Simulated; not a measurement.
Y on the 1x1 (100) surface of rock-salt TaC (cut with top plane C + Ta), one in a 2x2 cell, energies for each (40.1 Å²). Energies are against an atom of hcp Y, without zero-point or thermal terms; each row is named by its start.

Host crystal: rock-salt TaC, a metal or without a clear band gap (PBE).

Calculation: PBE (plane waves to 420 eV, PAW).

Set-up: 33 atoms, 6.8 Å thick at the start under the adsorbate (thin: gaps and levels are the slab's own); mesh 5x5x1; 0.1 eV smearing; dipole correction on; 16 atoms held, the rest relaxed; each run with such symmetry as its start has; no spin, no spin-orbit, no U, no dispersion correction.

A negative adsorption energy means that the adsorbate is more stable on the surface than in its reference. Starts that drift may end in the same place. Heights count from the host atoms within 0.3 Å of the top one.

```tsv
starting site	E_ads (eV)	height (Å)	nearest host atom (Å)	bonded to	Δ work function (eV)	lateral drift (Å)
top C	0.96	2.32	C 2.26	C + 4 Ta	-1.06	0.0
top Ta	2.43	2.62	Ta 2.79	Ta	-0.27	0.0
hollow C-C-Ta-Ta	1.08	2.18	C 2.56	2 C + 2 Ta	-0.82	0.0
bridge C-Ta (span 2.2 Å)	0.96	2.32	C 2.26	C + 4 Ta	-1.06	1.1
```
